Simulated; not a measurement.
CoSi (B20 type), cell Co32Si32, started from the crystal, held near 7 GPa [in the run: it stayed crystalline; mean temperature 297 K (target 300 K)]; MD at a mean temperature of 297 K and a mean pressure of 6.9 GPa, 3.1 ps sampled (in preparation the cell's shape was held), k-points: one point, (1/4, 1/4, 1/4), no spin polarisation or spin-orbit coupling.

Prepared at the same level. The single k-point off the zone centre breaks the cell's symmetry and adds a spurious shear stress. Local magnetic moments are left out. On the run's last frame a denser k-mesh moved the forces by 0.019 eV/Å rms, the static pressure by -0.01 GPa and the free energy by -1 meV/atom, which is about how far such values are converged. Warnings of the run: stress scf threshold loose, symmetry auto disabled.

### Question
Estimate the coordination of Si (bonds up to Co-Si 3.02, Si-Si 3.30 Å); volume per atom; Co-Si-Si angle that the program with PBE returns for this input.

### Answer

- coordination of Si (bonds up to Co-Si 3.02, Si-Si 3.30 Å) = 13.00 (13-fold 100 %)
- volume per atom = 10.6 Å³
- Co-Si-Si angle = mean 92°, spread 38°, most frequent near 56°
